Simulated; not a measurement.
## Effect of biaxial strain +1.00 %, plane normal [001], relaxed out of plane on PbS

Base system: PbS in the rock salt structure (space group Fm-3m, No. 225; a = 5.8450 Å). Axes: x, y, z lie along the cube axes.

Perturbation: biaxial strain +1.00 %, plane normal [001], relaxed out of plane (Cartesian); in-plane vectors clamped, the third vector and the atoms free.

Method: plane-wave PAW DFT at the LDA level (unnamed code 420 eV), no spin-orbit coupling. k-mesh 10×10×10 (Γ-centred); smearing 0.05 eV (Fermi–Dirac).

| quantity | base | changed | shift |
|---|---|---|---|
| volume per atom | 24.96 Å³ | 25.41 Å³ | +0.45 Å³ |
| energy relative to the base (free energy F) | 0 meV/atom | +2.6 meV/atom | +2.6 meV/atom |
| band gap | 0.06 eV | 0.13 eV | +0.07 eV |
| gap character | – | direct at N | – |
| valley order (the lowest conduction-band minima on the path, energy above the VBM, named in the base's zone) | L along ⟨111⟩ 0.06 eV; a point along ⟨110⟩, about 0.7 Å⁻¹ from Γ 1.04 eV | L along [1-1-1] 0.13 eV; a point along [1-10], about 0.7 Å⁻¹ from Γ 1.09 eV | – |
| out-of-plane strain | – | -0.19 % | – |
| ratio −ε⊥/ε∥ | – | 0.19 | – |
| mean in-plane stress (compression positive) | – | -1.6 GPa | – |

Cost of the whole job for the changed cell (relaxation, final SCF and bands): roughly 22 core-seconds.

Spin-orbit coupling, missing from the scalar runs, can matter with Pb. Whether these cells are dynamically stable was not tested. A zero or small gap of PbS can be the functional's error rather than a property of the material. Labels are those of the standard path for the cell's own space group.
